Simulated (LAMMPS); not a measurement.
LAMMPS 22 Jul 2025, classical MD, Tersoff (Ge.tersoff): Ge, 1728 atoms.

```json
{
  "task": "MD, nve",
  "potential": "Tersoff, Ge.tersoff",
  "copies_of_the_repeat_unit": "6×6×6",
  "shape (slab and sphere leave vacuum in the box)": "bulk",
  "steps": "2000",
  "timestep": "1 fs",
  "thermo": "50",
  "newton": "on (default)",
  "atom_modify sort (bins of 2 Å where set)": "1000 (default)",
  "comm_style": "brick (default)",
  "box": "33.9 × 33.9 × 33.9 Å",
  "start": "generated diamond lattice, warmed in an untimed run"
}
```

All runs start from one configuration, warmed at this fixed volume for 1000 steps under a thermostat at 600 K. The run at a skin of 2 Å has a mean temperature of 588 K and a mean pressure of -3.0 GPa.

Single runs; times are not shown.

With neigh_modify every 1 delay 0 check yes, skins of 0.1, 0.3, 0.5, 1, 1.5, 2, 3 Å were run. Further schedules:
- skin 1 Å, every 20 delay 0 check no
- skin 2 Å, every 10 delay 0 check yes
- skin 0.3 Å, every 100 delay 0 check no
- skin 0.3 Å, every 10 delay 0 check yes
- skin 0.3 Å, every 1 delay 10 check yes
- skin 1 Å, every 10 delay 0 check yes
- skin 1 Å, every 100 delay 0 check no

A schedule rebuilds too seldom if it shows a dangerous build, rebuilds less often than the check at every step does at that skin, or fails.

Question: Name the settings that rebuild less often than the motion of the atoms asks.

Answer: With the check at every step the rebuilds are 405 at 0.1 Å, 141 at 0.3 Å, 83 at 0.5 Å, 34 at 1 Å, 0 at 1.5 Å, 0 at 2 Å, 0 at 3 Å. Too seldom: skin 0.3 Å, every 100 delay 0 check no; skin 0.3 Å, every 10 delay 0 check yes; skin 1 Å, every 10 delay 0 check yes; skin 1 Å, every 100 delay 0 check no.

```json
[
 {"setting": "skin 0.1 Å, every 1 delay 0 check yes", "rebuilds": "405", "dangerous builds": "—", "list entries an atom": "4.00", "change of the total energy (meV/atom)": "under 0.001"},
 {"setting": "skin 0.3 Å, every 1 delay 0 check yes", "rebuilds": "141", "dangerous builds": "—", "list entries an atom": "4.00", "change of the total energy (meV/atom)": "under 0.001"},
 {"setting": "skin 0.5 Å, every 1 delay 0 check yes", "rebuilds": "83", "dangerous builds": "—", "list entries an atom": "4.00", "change of the total energy (meV/atom)": "under 0.001"},
 {"setting": "skin 1 Å, every 1 delay 0 check yes", "rebuilds": "34", "dangerous builds": "—", "list entries an atom": "13.9", "change of the total energy (meV/atom)": "under 0.001"},
 {"setting": "skin 1.5 Å, every 1 delay 0 check yes", "rebuilds": "0", "dangerous builds": "—", "list entries an atom": "18.5", "change of the total energy (meV/atom)": "under 0.001"},
 {"setting": "skin 2 Å, every 1 delay 0 check yes", "rebuilds": "0", "dangerous builds": "—", "list entries an atom": "28.0", "change of the total energy (meV/atom)": "under 0.001"},
 {"setting": "skin 3 Å, every 1 delay 0 check yes", "rebuilds": "0", "dangerous builds": "—", "list entries an atom": "37.3", "change of the total energy (meV/atom)": "under 0.001"},
 {"setting": "skin 1 Å, every 20 delay 0 check no", "rebuilds": "100", "dangerous builds": "not counted", "list entries an atom": "13.9", "change of the total energy (meV/atom)": "under 0.001"},
 {"setting": "skin 2 Å, every 10 delay 0 check yes", "rebuilds": "0", "dangerous builds": "0", "list entries an atom": "28.0", "change of the total energy (meV/atom)": "under 0.001"},
 {"setting": "skin 0.3 Å, every 100 delay 0 check no", "rebuilds": "20", "dangerous builds": "not counted", "list entries an atom": "4.00", "change of the total energy (meV/atom)": "under 0.001"},
 {"setting": "skin 0.3 Å, every 10 delay 0 check yes", "rebuilds": "100", "dangerous builds": "0", "list entries an atom": "4.00", "change of the total energy (meV/atom)": "under 0.001"},
 {"setting": "skin 0.3 Å, every 1 delay 10 check yes", "rebuilds": "141", "dangerous builds": "0", "list entries an atom": "4.00", "change of the total energy (meV/atom)": "under 0.001"},
 {"setting": "skin 1 Å, every 10 delay 0 check yes", "rebuilds": "31", "dangerous builds": "0", "list entries an atom": "13.9", "change of the total energy (meV/atom)": "under 0.001"},
 {"setting": "skin 1 Å, every 100 delay 0 check no", "rebuilds": "20", "dangerous builds": "not counted", "list entries an atom": "13.9", "change of the total energy (meV/atom)": "under 0.001"}
]
```

Where the energy changes as in the checked runs, the late rebuilds cost nothing that shows in this run. List entries are as LAMMPS prints them (Ave neighs/atom).
